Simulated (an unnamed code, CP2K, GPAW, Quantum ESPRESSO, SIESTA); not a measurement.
**SrGe2Rh2 (I4/mmm, 5 atoms in the cell) computed with different codes at matched settings**

Self-consistent single point.

```
CELL_PARAMETERS angstrom
     -2.09918     2.09918     5.42021
      2.09918    -2.09918     5.42021
      2.09918     2.09918    -5.42021
ATOMIC_POSITIONS crystal
  Sr 0.00000 0.00000 0.00000
  Ge 0.63367 0.63367 0.00000
  Ge 0.36633 0.36633 0.00000
  Rh 0.25000 0.75000 0.50000
  Rh 0.75000 0.25000 0.50000
```

Shared settings, as the unnamed code writes them: kpoints.mp_grid.grid = 7 7 7; scf.occupations.method = gaussian; scf.occupations.width = 0.05 eV. Potentials and cutoffs stand in the table.

```json
[
 {"code": "GPAW", "model": "LDA (Perdew-Wang 92), GPAW PAW datasets LDA (gpaw-data 1.0.1)", "pressure (GPa)": "-5.12", "largest force (eV/Å)": "0.143", "cutoff": "550 eV"},
 {"code": "Quantum ESPRESSO", "model": "LDA (PZ), GBRV 1.5 ultrasoft (LDA) pseudopotentials", "pressure (GPa)": "-5.67", "largest force (eV/Å)": "0.150", "cutoff": "50 Ry"},
 {"code": "CP2K", "model": "LDA (Pade form), GPW, DZVP-MOLOPT-SR-GTH basis, GTH-PADE potentials (GTH_POTENTIALS)", "pressure (GPa)": "-9.03", "largest force (eV/Å)": "0.478", "cutoff": "grid 500 Ry"},
 {"code": "unnamed code", "model": "LDA (PW92), PAW files made with PBE", "pressure (GPa)": "-5.71", "largest force (eV/Å)": "0.165", "cutoff": "default"},
 {"code": "SIESTA", "model": "LDA PW92, numerical atomic orbitals DZP, PseudoDojo LDA standard norm-conserving potentials (rewritten from UPF to PSML)", "pressure (GPa)": "-0.03", "largest force (eV/Å)": "0.082", "cutoff": "grid 350 Ry"}
]
```

On the unnamed code's run: spin polarisation is off.

The spread over the programs that give each value: pressure within 9.00 GPa; largest force within 0.396 eV/Å.

CP2K and SIESTA use small atom-centred bases, whose incompleteness enters pressures, forces and empty levels differently from a plane-wave cutoff. The unnamed code's pressure is given at a fixed set of plane waves, as the other plane-wave codes print theirs; with its correction for the finite basis it is -5.66 GPa. The same LDA comes in different parametrisations, which differ slightly. In the pressure, CP2K (by 3.36) and SIESTA (by 5.64) lie more than 1 GPa from the median of the plane-wave programs. In the force vectors, CP2K (by 0.329) and SIESTA (by 0.232) lie more than 0.08 eV/Å from the median of the plane-wave programs.

The starting cell comes from a database of computed structures (which also holds hypothetical and non-ambient phases and stackings), without a prior relaxation at this level.

Left out of this page: FLEUR (not drawn, or without a comparable value).

Keys are those of the unnamed code.
